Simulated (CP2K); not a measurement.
# Short convergence ladders for the (001) slab of CaSi2 (cut from a parent of space group no. 164; 3 atoms in the cell)

```xyz
3
Lattice="3.8650 0.0000 0.0000 -1.9325 3.3472 0.0000 0.0000 0.0000 18.0675" Properties=species:S:1:pos:R:3 pbc="T T T"
Ca     0.0000     0.0000     9.0338
Si     1.9325     1.1157     7.0000
Si     0.0000     2.2314    11.0675
```

Base method: LDA (Pade form), GPW, DZVP-MOLOPT-SR-GTH basis, GTH-PADE potentials (GTH_POTENTIALS) (CP2K).

Base settings: CUTOFF = 500 Ry; REL_CUTOFF = 50 Ry; SMEAR/METHOD = GAUSSIAN; SIGMA = 0.1 eV; KPOINTS/SCHEME = MONKHORST-PACK 5 5 1; XC_FUNCTIONAL = PADE; Ca/BASIS_SET = DZVP-MOLOPT-SR-GTH-q10; Ca/POTENTIAL = GTH-PADE-q10; Si/BASIS_SET = DZVP-MOLOPT-SR-GTH-q4; Si/POTENTIAL = GTH-PADE-q4.

**The vacuum**

The mesh stays at the base's, so the ladder's end is converged at best in this setting alone.

Only quantities that move along the ladder and can be compared are tabulated; forces are left out, as grid noise moves with the cell.

| vacuum between outermost atoms (Å) | free energy less the last step's (meV/atom) |
|---|---|
| 3.0 | -358.70 |
| 4.0 | -107.65 |
| 5.0 | -26.07 |
| 6.0 | -5.19 |
| 7.0 | -0.89 |
| 8.0 | -0.15 |
| 10.0 | 0.00 |
| 12.0 | 0.00 |
| 14.0 | 0.00 |
| 17.0 | 0.00 |
| 20.0 | 0.00 |
| 25.0 | 0.00 |
| 30.0 | 0.00 |

Smallest vacuum between outermost atoms (Å) that holds the free energy within 1 meV/atom of the last step, with all finer ones: 7.0; the step before is off by 5.2 meV/atom.

**The k-point mesh**

Moved along: GAMMA_CENTERED.

Only quantities that move along the ladder and can be compared are tabulated.

```tsv
KPOINTS/SCHEME	free energy less the last step's (meV/atom)	largest difference of a force vector from the last step's (eV/Å)
MONKHORST-PACK 2 2 1	-265.59	1.083
MONKHORST-PACK 3 3 1	-193.01	0.217
MONKHORST-PACK 4 4 1	88.67	0.215
MONKHORST-PACK 5 5 1	14.90	0.079
MONKHORST-PACK 6 6 1	17.40	0.020
MONKHORST-PACK 7 7 1	-0.41	0.059
MONKHORST-PACK 8 8 1	-6.06	0.013
MONKHORST-PACK 10 10 1	3.80	0.042
MONKHORST-PACK 11 11 1	4.79	0.014
MONKHORST-PACK 13 13 1	-1.10	0.008
MONKHORST-PACK 16 16 1	0.01	0.006
MONKHORST-PACK 18 18 1	-0.31	0.009
MONKHORST-PACK 22 22 1	0.04	0.003
MONKHORST-PACK 25 25 1	0.00	0.000
```

Coarsest KPOINTS/SCHEME that holds the free energy within 2 meV/atom of the last step, with all finer ones: MONKHORST-PACK 13 13 1; the step before is off by 4.8 meV/atom.

On the base run: the starting cell comes from a database of computed structures (which also holds hypothetical and non-ambient phases and stackings), without a prior relaxation at this level. The slab is a single Si–Ca–Si unit cut from that crystal through its buckled silicon layers, which breaks all Si–Si bonds; its faces are unrelaxed, so it isn't a realistic surface of CaSi2. Its lattice was rescaled by up to half a per cent. Spin polarisation is off, though cut faces can carry moments; the slab shows no gap. Values carry the incompleteness of an atom-centred basis.
